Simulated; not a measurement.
The parent structure is PbTe in the rock salt structure (space group Fm-3m, No. 225; a = 6.5695 Å).

All numbers come from PBE (PAW; 420 eV plane waves; without spin-orbit coupling).

Strains are applied to the cell and any free atomic positions relax.

One change was made to it. Results:

| quantity | base | after |
|---|---|---|
| valley order (the lowest conduction-band minima on the path, energy above the VBM, named in the base's zone) | L along ⟨111⟩ 0.83 eV; a point along ⟨110⟩, about 0.5 Å⁻¹ from Γ 1.36 eV; a point along ⟨100⟩, about 0.3 Å⁻¹ from Γ 1.81 eV | L along ⟨111⟩ 0.90 eV; a point along ⟨110⟩, about 0.5 Å⁻¹ from Γ 1.41 eV; a point along ⟨100⟩, about 0.3 Å⁻¹ from Γ 1.85 eV |
| hole mass | 0.49 mₑ along k, 0.092 mₑ across (at L) | 0.56 mₑ along k, 0.11 mₑ across (at L) |
| pressure | -0.01 GPa | -1.56 GPa |
| energy relative to the base (free energy F) | 0 meV/atom | +8.2 meV/atom |

Question: Which of these changes matches the shifts?
A. isotropic strain +1.50 %
B. isotropic strain +2.50 %
C. isotropic strain +1.00 %

Answer: A, isotropic strain +1.50 %. For comparison, the valley order in the other runs: isotropic strain +2.50 % gives L along ⟨111⟩ 0.94 eV; a point along ⟨110⟩, about 0.5 Å⁻¹ from Γ 1.43 eV; a point along ⟨100⟩, about 0.3 Å⁻¹ from Γ 1.87 eV; isotropic strain +1.00 % gives L along ⟨111⟩ 0.88 eV; a point along ⟨110⟩, about 0.5 Å⁻¹ from Γ 1.40 eV; a point along ⟨100⟩, about 0.3 Å⁻¹ from Γ 1.83 eV.

Spin-orbit coupling, missing from the scalar runs, can matter with Pb and Te. Masses are band curvatures over ±0.01 Å⁻¹ around the edge. Along k means along the line from Γ to the band edge. Stability against distortions was not tested.
